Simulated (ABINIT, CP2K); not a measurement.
A CP2K input for a self-consistent single point of a (111) slab of WC (cut from a parent of space group no. 187; 8 atoms in the cell) (DFT PBE, GPW, DZVP-MOLOPT-SR-GTH basis, GTH-PBE potentials (GTH_POTENTIALS)):

```
&GLOBAL
  PROJECT bulk
  RUN_TYPE ENERGY_FORCE
  PRINT_LEVEL LOW
&END GLOBAL
&FORCE_EVAL
  METHOD Quickstep
  STRESS_TENSOR ANALYTICAL
  &DFT
    BASIS_SET_FILE_NAME BASIS_MOLOPT
    POTENTIAL_FILE_NAME GTH_POTENTIALS
    &QS
      METHOD GPW
      EPS_DEFAULT 1E-10
    &END QS
    &MGRID
      CUTOFF 500
      REL_CUTOFF 50
      NGRIDS 5
    &END MGRID
    &SCF
      SCF_GUESS ATOMIC
      EPS_SCF 1E-7
      MAX_SCF 100
      ADDED_MOS 12
      &DIAGONALIZATION
        ALGORITHM STANDARD
      &END DIAGONALIZATION
      &MIXING
        METHOD BROYDEN_MIXING
        ALPHA 0.2
        NBUFFER 10
      &END MIXING
      &SMEAR ON
        METHOD FERMI_DIRAC
        ELECTRONIC_TEMPERATURE [K] 580.23
      &END SMEAR
    &END SCF
    &KPOINTS
      SCHEME MONKHORST-PACK 5 5 1
    &END KPOINTS
    &XC
      &XC_FUNCTIONAL PBE
      &END XC_FUNCTIONAL
    &END XC
    &PRINT
      &MO
        EIGENVALUES T
        OCCUPATION_NUMBERS T
        NDIGITS 8
        FILENAME mo
        &EACH
          QS_SCF 0
        &END EACH
        ADD_LAST NUMERIC
      &END MO
      &MULLIKEN OFF
      &END MULLIKEN
    &END PRINT
  &END DFT
  &SUBSYS
    &CELL
      A 4.06927200 0.00000000 0.00000000
      B 0.93552000 3.96027600 0.00000000
      C 0.00000000 0.00000000 14.54020000
      PERIODIC XYZ
    &END CELL
    &COORD
      SCALED
      W        0.42424500     0.40579600     0.38670300
      W        0.78263600     0.82629200     0.47951100
      W        0.22482800     0.21037300     0.57021900
      W        0.59809000     0.60142500     0.65709400
      C        0.89451800     0.55238700     0.34232000
      C        0.27216000     0.94408600     0.43074200
      C        0.67651800     0.34088300     0.52372900
      C        0.07851400     0.73693400     0.60968100
    &END COORD
    &KIND W
      BASIS_SET DZVP-MOLOPT-SR-GTH-q14
      POTENTIAL GTH-PBE-q14
    &END KIND
    &KIND C
      BASIS_SET DZVP-MOLOPT-SR-GTH-q4
      POTENTIAL GTH-PBE-q4
    &END KIND
  &END SUBSYS
  &PRINT
    &FORCES ON
    &END FORCES
    &STRESS_TENSOR ON
    &END STRESS_TENSOR
  &END PRINT
&END FORCE_EVAL
```

**Question.** Write the same calculation as an input for ABINIT.

**Answer.** This is the input that was run; spellings and numerical settings could be chosen otherwise.

```
# WC, JTH v2.0 PBE PAW
pp_dirpath "./"
pseudos "W.GGA_PBE-JTH.xml, C.GGA_PBE-JTH.xml"
acell 4.0692720000 4.0692731128 14.5402000000 Angstrom
rprim
         1.0000000000    0.0000000000    0.0000000000
         0.2298985529    0.9732145988    0.0000000000
         0.0000000000    0.0000000000    1.0000000000
natom 8
ntypat 2
znucl 74 6
typat 1 1 1 1 2 2 2 2
xred
         0.4242450000    0.4057960000    0.3867030000
         0.7826360000    0.8262920000    0.4795110000
         0.2248280000    0.2103730000    0.5702190000
         0.5980900000    0.6014250000    0.6570940000
         0.8945180000    0.5523870000    0.3423200000
         0.2721600000    0.9440860000    0.4307420000
         0.6765180000    0.3408830000    0.5237290000
         0.0785140000    0.7369340000    0.6096810000
ecut 42 Ry
pawecutdg 84 Ry
pawxcdev 0
occopt 3
tsmear 0.05 eV
nband 46
kptopt 1
ngkpt 5 5 1
nshiftk 1
shiftk 0 0 0
nstep 50
tolvrs 1.0e-08
diemac 10
prtwf 0
prtden 0
```

Basis, cutoffs, solver keys and any potentials are the target program's own. This input uses DFT, PBE, plane waves, PAW (JTH v2.0 PBE PAW).

The starting cell comes from a database of computed structures (which also holds hypothetical and non-ambient phases and stackings), without a prior relaxation at this level. The slab is cut from that crystal, and its faces are unrelaxed. Its lattice was rescaled in the plane by a random factor within 2.5 % of one. For this run, on top of that: atoms moved at random.
